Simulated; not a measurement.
**AlN, response to strain**

Consider AlN in the zinc blende structure (space group F-43m, No. 216; a = 4.3423 Å). Axes: x, y, z lie along the cube axes.

Strains are applied to the cell and any free atomic positions relax; under biaxial strain the out-of-plane vector relaxes too.

The values are results of LDA, PAW, 420 eV (no SOC), not measurements.

Candidates:
(a) biaxial strain +2.08 %, plane normal [111], relaxed out of plane
(b) biaxial strain −2.50 %, plane normal [111], relaxed out of plane
(c) biaxial strain −0.42 %, plane normal [111], relaxed out of plane
(d) biaxial strain −0.83 %, plane normal [111], relaxed out of plane
(e) biaxial strain −1.25 %, plane normal [111], relaxed out of plane

Notes on the quantities. energy relative to the base: free energy F.

Order them by energy relative to the base, highest first.

(b) biaxial strain −2.50 %, plane normal [111], relaxed out of plane (+22 meV/atom), (a) biaxial strain +2.08 %, plane normal [111], relaxed out of plane (+14 meV/atom), (e) biaxial strain −1.25 %, plane normal [111], relaxed out of plane (+5.3 meV/atom), (d) biaxial strain −0.83 %, plane normal [111], relaxed out of plane (+2.3 meV/atom), (c) biaxial strain −0.42 %, plane normal [111], relaxed out of plane (+0.6 meV/atom)

Whether these cells are dynamically stable was not tested. This is not the structure that AlN has at room temperature and ambient pressure.
